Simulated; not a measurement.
Base system: TiB₂ (space group P6/mmm, No. 191; a = 3.032 Å, c = 3.224 Å; relaxed with 0.1 eV smearing). Axes: x lies along a and z along c of the hexagonal cell.

All numbers come from PBE (PAW; 420 eV plane waves; no spin-orbit coupling).

Strains are applied to the cell and any free atomic positions relax.

One change was made to it. Results:

The pressure (mean of the normal stresses, compression positive) goes from zero to 20.7 GPa; the energy goes up by 36 meV/atom; the band gap remains zero.

Task: Which of these changes matches the shifts?
A) isotropic strain −4.20 %
B) isotropic strain −2.33 %
C) uniaxial strain ε_zz = +1.37 %
D) uniaxial strain ε_zz = −1.77 %
E) uniaxial strain ε_xx = +1.63 %

Result: B, isotropic strain −2.33 %. For comparison, the energy relative to the base in the other runs: uniaxial strain ε_zz = +1.37 % gives +2.2 meV/atom; uniaxial strain ε_zz = −1.77 % gives +3.9 meV/atom; uniaxial strain ε_xx = +1.63 % gives +4.5 meV/atom; isotropic strain −4.20 % gives +122 meV/atom.

Stability against distortions was not tested. The final runs are not spin-polarised.
